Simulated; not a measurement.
A 72-atom cell of Mg on the Si site in alpha quartz, charge 0, off equilibrium (a step of a relaxation). Calculation: PBE, PAW (plane waves to 420 eV). 2×2×2 Γ-centred k-points, spin-polarised from a moment of 2 μB. The relaxation began from the geometry relaxed at the charge before, with small random moves.

```
72
Lattice="10.042 0.000 0.000 -5.021 8.697 0.000 0.000 0.000 11.019" Properties=species:S:1:pos:R:3 pbc="T T T"
Mg    -1.031     1.809     1.803
Si     2.393     0.084     3.641
Si     1.546     2.321    -0.075
O     -1.090     3.198     3.135
O      0.710     1.592     1.090
O      1.443     1.218     4.327
O      0.800     3.726     4.920
O      3.354     0.742     2.498
O      3.001     2.680     0.585
Si    -1.163     2.013     7.351
Si     2.514     0.020     9.091
Si     1.329     2.309     5.531
O     -1.070     3.138     8.527
O      0.297     1.766     6.672
O      1.656     1.256     9.713
O      0.871     3.677    10.337
O      3.493     0.681     7.972
O      2.792     2.548     6.188
Si    -3.759     6.509     1.838
Si    -0.152     4.356     3.744
Si    -1.233     6.603    -0.011
O     -3.602     7.676     2.959
O     -2.345     6.228     1.104
O     -1.060     5.556     4.362
O     -1.715     8.088     4.805
O      0.796     4.944     2.542
O      0.198     6.842     0.719
Si    -3.736     6.460     7.353
Si    -0.159     4.292     9.230
Si    -1.228     6.701     5.503
O     -3.549     7.671     8.424
O     -2.322     6.187     6.599
O     -1.136     5.378     9.942
O     -1.621     7.981    10.234
O      0.697     5.018     8.055
O      0.206     6.933     6.245
Si     3.925     2.101     1.813
Si     7.249    -0.158     3.765
Si     6.336     2.295    -0.072
O      4.030     3.239     2.964
O      5.374     1.765     1.144
O      6.405     1.089     4.391
O      5.959     3.687     4.759
O      8.271     0.257     2.599
O      7.832     2.533     0.477
Si     3.879     2.125     7.319
Si     7.373    -0.007     9.162
Si     6.399     2.302     5.483
O      3.911     3.296     8.454
O      5.343     1.930     6.657
O      6.396     1.152     9.772
O      5.738     3.679    10.340
O      8.355     0.626     8.024
O      7.859     2.504     6.175
Si     1.230     6.367     1.878
Si     4.943     4.369     3.685
Si     3.742     6.671     0.046
O      1.195     7.455     3.105
O      2.698     6.185     1.201
O      3.942     5.398     4.450
O      3.116     7.896     4.974
O      5.823     5.139     2.565
O      5.188     6.962     0.724
Si     1.243     6.383     7.376
Si     4.834     4.409     9.205
Si     3.749     6.530     5.597
O      1.416     7.543     8.501
O      2.686     6.010     6.714
O      3.873     5.515     9.917
O      3.241     8.053    10.368
O      5.830     5.112     8.123
O      5.176     6.899     6.269
```

### Question
Which atoms (counted from 1) feel the largest forces, and how much energy is released by the end of this relaxation?

### Answer

```csv
atom,Fx,Fy,Fz,size (eV/Å)
Mg1,-0.15,0.17,0.11,0.25
Si48,0.13,-0.14,-0.04,0.19
Si65,0.02,-0.13,0.14,0.19
Si66,-0.13,0.14,-0.01,0.19
Si37,0.07,-0.04,-0.17,0.19
Si47,-0.05,0.17,0.06,0.18
```
Relaxation lowers the energy by 0.031 eV.
